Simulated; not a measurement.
Symmetric slabs, relaxed from ideal cuts in 1x1 cells, of group IV semiconductors: ionisation potential (eV) by functional, in the program (plane waves, PAW). It is the vacuum level less the bulk valence edge, lined up by the potential in the slab's middle; surface states can lie higher, so it isn't the slab's own threshold. All structures are PBE's; the other columns are single points with references at the same level. No spin-orbit coupling, Hubbard U or dispersion. The rows are a random draw from the class, without slabs that broke up, higher cuts of a face and adsorbates that left their site.

```json
[
 {"system": "silicon (221), ideal cut with outer spacing 0.46 Å", "PBE (eV)": "4.88", "r2SCAN (eV)": "5.11"},
 {"system": "6H silicon carbide (10-10) (cut with 2 C + 2 Si on top), ideal cut with outer spacing 0.89 Å", "PBE (eV)": "5.91", "r2SCAN (eV)": "?"},
 {"system": "silicon (110), ideal cut with outer spacing 1.93 Å", "PBE (eV)": "4.99", "r2SCAN (eV)": "5.17"},
 {"system": "diamond (311), ideal cut with outer spacing 0.27 Å", "PBE (eV)": "6.98", "r2SCAN (eV)": "7.18"},
 {"system": "diamond (221), ideal cut with outer spacing 0.30 Å", "PBE (eV)": "5.96", "r2SCAN (eV)": "6.11"},
 {"system": "silicon (320), ideal cut with outer spacing 0.38 Å", "PBE (eV)": "4.80", "r2SCAN (eV)": "5.00"},
 {"system": "silicon (311), ideal cut with outer spacing 0.41 Å", "PBE (eV)": "5.00", "r2SCAN (eV)": "5.21"},
 {"system": "silicon (331), ideal cut with outer spacing 0.31 Å", "PBE (eV)": "4.80", "r2SCAN (eV)": "4.98"}
]
```

### Question
Fit a straight line y = a·x + b by least squares to the 7 complete rows (x: PBE (eV); y: r2SCAN (eV)).

### Answer
the means are x̄ = 5.3443 and ȳ = 5.5371; Σ(x − x̄)² = 4.1068 and Σ(x − x̄)(y − ȳ) = 4.0766, so a = 0.993 and b = ȳ − a·x̄ = 0.232. The largest residual is 0.038.

### Question
What does the line predict for the withheld row, 6H silicon carbide (10-10) (cut with 2 C + 2 Si on top), ideal cut with outer spacing 0.89 Å, and what did the calculation give?

### Answer
the line gives 6.10; the calculation gave 6.14, a miss of 0.04, of the size of the fitted rows' scatter and rounding.

The program is a first-principles code.
